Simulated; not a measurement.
Consider TiS₂ in the CdI2 type structure (space group P-3m1, No. 164; a = 3.361 Å, c = 5.522 Å; layered, stacked along the Cartesian z axis).

The other end (x = 1) is TiSe$_{2}$ in the CdI2 type structure (space group P-3m1, No. 164; layered, stacked along the Cartesian z axis): 20.54 Å³/atom, gap zero.

The values are results of Kohn–Sham DFT with the PBE-D3(BJ) functional, run with PAW and 420 eV plane waves, scalar-relativistic without spin-orbit coupling, not measurements.

It is then changed as follows: Se replaces 62.5 % of the S, ordered in a cell of 12 atoms (starting symmetry P3m1) and fully relaxed.

Starting cell:

```
CELL_PARAMETERS angstrom
     -1.72822    -2.99337     0.00000
     -1.72822     2.99337     0.00000
      0.00000     0.00000   -22.71985
ATOMIC_POSITIONS crystal
  Ti 0.00000 0.00000 0.00000
  Ti 0.00000 0.00000 0.75000
  Ti 0.00000 0.00000 0.50000
  Ti 0.00000 0.00000 0.25000
  Se 0.66667 0.33333 0.93536
  Se 0.66667 0.33333 0.68536
  S  0.66667 0.33333 0.43536
  S  0.66667 0.33333 0.18536
  Se 0.33333 0.66667 0.81464
  S  0.33333 0.66667 0.56464
  Se 0.33333 0.66667 0.31464
  Se 0.33333 0.66667 0.06464
```

Question: How does this affect the mean first-shell distances and deviation of the volume from the linear?

Answer: The mean first-shell distances comes out as S–Ti 2.419 Å (end compound 2.409 Å), Se–Ti 2.536 Å (end compound 2.540 Å); the deviation of the volume from the linear (Vegard-type) interpolation is -0.1 %.

Each cell is one ordered arrangement of few atoms, which overstates ordering effects compared with a random alloy. Stability against distortions was not tested. The final runs are not spin-polarised. A zero or small gap of TiS2 can be the functional's error rather than a property of the material.
